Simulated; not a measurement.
Input:

End structure of the (000-1) surface of wurtzite AlN, N-terminated, 2x2 with 1 H on 4 top atoms (bottom of the slab: 3 H on 4 bottom sites):

```xyz
44
Lattice="6.2605 0.0000 0.0000 -3.1303 5.4218 0.0000 0.0000 0.0000 29.5000" Properties=species:S:1:pos:R:3 pbc="T T T"
Al     1.5433     0.9162     9.6003
Al     4.7172     0.9162     9.6003
Al     0.0000     3.5894     9.6003
Al     3.1303     3.6145     9.9946
N      0.0000     1.8073    10.2967
N      3.1303     1.8019    10.2693
N     -1.5605     4.5208    10.2693
N      1.5605     4.5208    10.2693
Al     0.0000     1.8073    12.1937
Al     3.1303     1.8073    12.1937
Al    -1.5651     4.5181    12.1937
Al     1.5651     4.5181    12.1937
N      1.5651     0.9036    12.7882
N      4.6954     0.9036    12.7882
N      0.0000     3.6145    12.7882
N      3.1303     3.6145    12.7882
Al     1.5686     0.9016    14.7010
Al     4.6919     0.9016    14.7010
Al     0.0000     3.6185    14.7010
Al     3.1303     3.6145    14.7235
N      0.0000     1.8073    15.2655
N      3.1303     1.8073    15.2986
N     -1.5652     4.5181    15.2986
N      1.5652     4.5181    15.2986
Al     0.0000     1.8073    17.1657
Al     3.1303     1.8022    17.2340
Al    -1.5608     4.5207    17.2340
Al     1.5608     4.5207    17.2340
N      1.5458     0.9148    17.7680
N      4.7147     0.9148    17.7680
N      0.0000     3.5922    17.7680
N      3.1303     3.6145    17.7557
Al     1.5796     0.8953    19.7079
Al     4.6809     0.8953    19.7079
Al     0.0000     3.6312    19.7079
Al     3.1303     3.6145    19.7683
N      0.0000     1.8073    20.2831
N      3.1303     1.8040    20.0939
N     -1.5623     4.5197    20.0939
N      1.5623     4.5197    20.0939
H      1.5584     0.9075     7.9958
H      4.7021     0.9075     7.9958
H      0.0000     3.6067     7.9958
H      0.0000     1.8073    21.3115
```

Model: 44-atom slab, 13.3 Å thick at the start with caps and adatoms (thin: gaps and levels are the slab's own), 4x4x1 mesh, Fermi-Dirac 0.025 eV, dipole correction, single point; on the structure that PBE left under its start's symmetry; no spin (no spin-polarised run to compare, though such a face may carry moments), no spin-orbit, no U. The slab shows no gap on its mesh. It is one candidate, not shown to be the stable structure of the face.

Problem. What is the computed work function of the top face (r2SCAN, at the PBE geometry)?

Solution. 5.80 eV
